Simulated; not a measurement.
Native point defects in metastable 2H silicon carbide, Si-rich limit (Δμ(C) = -0.40 eV, Δμ(Si) = 0.00 eV), Fermi level 2.10 eV above the valence-band maximum.

All values below come from PBE, PAW (plane waves to 420 eV). The two C interstitial entries are two starts that relax to the same defect, a C–C split pair; negative charges were run only from the split start. Cell and caveats: 96-site cell; 2×2×2 shifted k-points; host gap 2.31 eV; charged states image-corrected; corrections pass 1 eV, so highly charged states may be off by several tenths; flagged in the runs: for some of the defects a doubtful potential alignment, a host whose relaxation on this sampling wasn't shown to rest, a strain field that reaches the edge of the cell.

```
defect                                         charge  E_f at the VBM (eV)
---------------------------------------------  ------  -------------------
C on the Si site                                    0                 4.01
C interstitial [void with 3C3Si nearest]           +2                 5.36
C interstitial [void with 3C3Si nearest]           +1                 5.70
C interstitial [void with 3C3Si nearest]            0                 6.77
Si vacancy                                          0                 7.64
Si vacancy                                         −1                 8.21
Si vacancy                                         −2                 9.75
Si vacancy                                         −3                11.76
C interstitial started as a split pair with C      +2                 5.35
C interstitial started as a split pair with C      +1                 5.70
C interstitial started as a split pair with C       0                 6.77
C interstitial started as a split pair with C      −1                 8.50
C interstitial started as a split pair with C      −2                10.64
```

### Question
Which of these defects is cheapest at this Fermi level, each in its lowest listed charge state (E_f = E_f(VBM) + q E_F)?

### Answer
C on the Si site: q = 0, 4.01 + (0)(2.1) = 4.01 eV; Si vacancy: q = −3, 11.76 + (−3)(2.1) = 5.46 eV; C interstitial started as a split pair with C: q = −1, 8.50 + (−1)(2.1) = 6.40 eV; C interstitial [void with 3C3Si nearest]: q = 0, 6.77 + (0)(2.1) = 6.77 eV (the same defect as the split pair, higher here only because its negative charges weren't run from this start). Not listed: C vacancy, Si interstitial, Si interstitial started as a split pair with Si, Si on the C site. The cheapest of those listed is C on the Si site.
